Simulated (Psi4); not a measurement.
Psi4 1.11, PBE/def2-svp: W(S)2(OMe)(SH) (C[O][W](=[S])(=[S])[SH]), 10 atoms. The geometry is a generated start, not checked to be a minimum at this level.

| Item | Value |
|---|---|
| task | energy |
| method | pbe |
| basis | def2-svp |
| memory | 3 GB |
| maxiter | 100 |
| keys of the molecule block | symmetry c1 |
| scf_type | df (default) |
| e_convergence | 1e-06 (default) |
| d_convergence | 1e-06 (default) |
| dft_radial_points | 75 (default) |
| dft_spherical_points | 302 (default) |
| effective core potentials | those of the basis set, past Kr |
| basis functions | 134 |
| grid points | 215354 |

```xyz
10

W      0.2184     1.0337     0.5596
S      1.4272     2.5926    -0.3636
S      1.0390     0.6834     2.5501
O      0.1011    -0.4586    -0.4311
C      0.2732    -1.6097    -1.1864
H      0.0664    -1.3985    -2.2456
H      1.3110    -1.9597    -1.0832
H     -0.4094    -2.3971    -0.8331
S     -1.8554     2.0916     0.9581
H     -2.1714     1.4222     2.0751
```

Charge 0 and multiplicity 1 are set for this test and not shown to be the ground state.

With the defaults (diis_max_vecs = 10, diis = true, scf_initial_accelerator = adiis, damping_percentage = 0, guess = auto, which took SAD, soscf = false) it converges in 12 SCF iterations. One run each on 2 threads, with these changes:
- diis_max_vecs = 3
- soscf = true
- guess = sadno
- diis = false, scf_initial_accelerator = none, damping_percentage = 60
- scf_initial_accelerator = none
- damping_percentage = 20
- diis_max_vecs = 6
- guess = sapgau
- guess = gwh

Problem. Which of these changes keep the SCF from converging, or lead it to another solution?

Solution. No convergence: diis_max_vecs = 3; diis = false, scf_initial_accelerator = none, damping_percentage = 60 (the run ends without SCF convergence in 100 iterations). The rest reach the solution of the defaults.

```
setting                                                                SCF iterations  JK calls             end
---------------------------------------------------------------------  --------------  --------  --------------
soscf = true                                                                       11        37   same solution
the defaults                                                                       12        13   same solution
scf_initial_accelerator = none                                                     13        14   same solution
diis_max_vecs = 6                                                                  13        14   same solution
guess = sadno                                                                      16        16   same solution
guess = sapgau                                                                     18        18   same solution
guess = gwh                                                                        19        19   same solution
damping_percentage = 20                                                            25        26   same solution
diis_max_vecs = 3                                                                 100       101  no convergence
diis = false, scf_initial_accelerator = none, damping_percentage = 60             100       101  no convergence
```

An SOSCF iteration holds several JK calls; a Hückel guess adds calls on atoms. 1 further run of the study ended by our limits or in an error and is left out.
